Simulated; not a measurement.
The parent structure is a 16-atom supercell of SrO in the rock salt structure (space group Fm-3m, No. 225; a = 5.1950 Å) at its relaxed geometry.

(Cell as relaxed with PBE.)

Levels (PAW): PBE (420 eV, no SOC); r2SCAN (500 eV, no SOC).

Each level relaxes its own structure.

Modification: a neutral Te on a O site, atoms relaxed at fixed cell, starting from a slightly rattled geometry.

| quantity | PBE | r2SCAN |
|---|---|---|
| pressure | 12.6 GPa | 14.0 GPa |
| largest displacement of a host atom from its site in the perfect cell | 0.20 Å | 0.21 Å |

PBE's pressure lies 1.4 GPa below r2SCAN's. Neither level is exact; r2SCAN is the comparison here, not a measurement.

In so small a cell the defect repeats every few ångströms: this is an ordered compound, not a dilute defect. A small moment seeded on Te was not kept, as expected: Te takes the place of O as a closed-shell 2− ion.
